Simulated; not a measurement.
# LaFeAsO (space group P4/nmm, No. 129; non-magnetic)

```
CELL_PARAMETERS angstrom
      3.96641     0.00000     0.00000
      0.00000     3.96641     0.00000
      0.00000     0.00000     8.47636
ATOMIC_POSITIONS crystal
  La 0.00000 0.50000 0.14689
  La 0.50000 0.00000 0.85311
  Fe 0.00000 0.00000 0.50000
  Fe 0.50000 0.50000 0.50000
  As 0.00000 0.50000 0.63898
  As 0.50000 0.00000 0.36102
  O  0.00000 0.00000 0.00000
  O  0.50000 0.50000 0.00000
```

Method: PBEsol (plane waves to 420 eV, PAW, no SOC). Settings: 10×10×5 k-points, 0.05 eV Fermi–Dirac smearing.

The volume per atom is 16.67 Å³. The density is 7.11 g/cm³. The band gap is zero and the total energy is -3997.214 eV/atom (σ→0; compares only within this code and set-up).

No phonon test of stability was made. Seeded moments were not kept for the base. No Hubbard U is applied and the magnetic state is the run's own (LaFeAsO non-magnetic); other magnetic orders, which need larger cells, were not tried and can change the gap. The base started in P2_1/c and relaxed to P4/nmm at this level. All final runs are without spin polarisation.

The program is an electronic-structure code.
